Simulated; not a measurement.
# MoS2: stress against strain

MoS2 (2H layered, P6_3/mmc, 16.336 Å³/atom at rest, c along z) under an equal strain ε in the (0001) plane with the normal axis free, as in a coherent film. PBEsol-D3(BJ) in a plane-wave DFT program (PAW, default set), 420 eV, 12×12×3 Γ-centred mesh, Fermi-Dirac smearing 0.05 eV; ions are relaxed within the symmetry of each cell. Stress is positive for a compressed cell.

Here s stands for strain and y for stress xx.

| strain (%) | stress xx (GPa) |
|---|---|
| -3.00 | ? |
| -1.20 | 3.86 |
| -0.60 | 1.89 |
| 0.00 | 0.00 |
| 0.60 | -1.81 |
| 1.20 | -3.55 |

Fit y of the 5 rows that show it with a straight line. Means: s 0, y 0.078. About the means, the sum of products is -11.112 and the sum of squares of s is 3.6000; the slope is their ratio. Least squares gives y = 0.078 - 3.0867·s. Residuals (row less fit): 0.078, -0.040, -0.078, -0.036, 0.076; standard error 0.083 (degrees of freedom: 3). The slope gives the biaxial elastic modulus of this plane = 309 ± 4 GPa.

Task: What does the fit predict for y at s = -3.00, and how far is the calculated value from it?

Result: y = 0.078 - 3.0867 × (-3.0) = 9.338 GPa. The calculation gives 10.33 GPa, 0.992 GPa above the prediction (7.1 % of the range of y in the table). The row lies outside the fitted rows, so this is an extrapolation. From the scatter of the fitted rows alone, a prediction at this place has a standard error of 0.160 GPa, so the miss is 6.2 times that.

One order more, fitted to all 11 runs of the series, follows each within 0.02, so the miss is the next term of a smooth law. Rows are the converged runs of the series near zero and its far end; series whose fitted rows scatter by over a few per cent of the range, as at a crossing or softening among them, aren't shown in this form. Most that stay on the fit to the last digits aren't either.
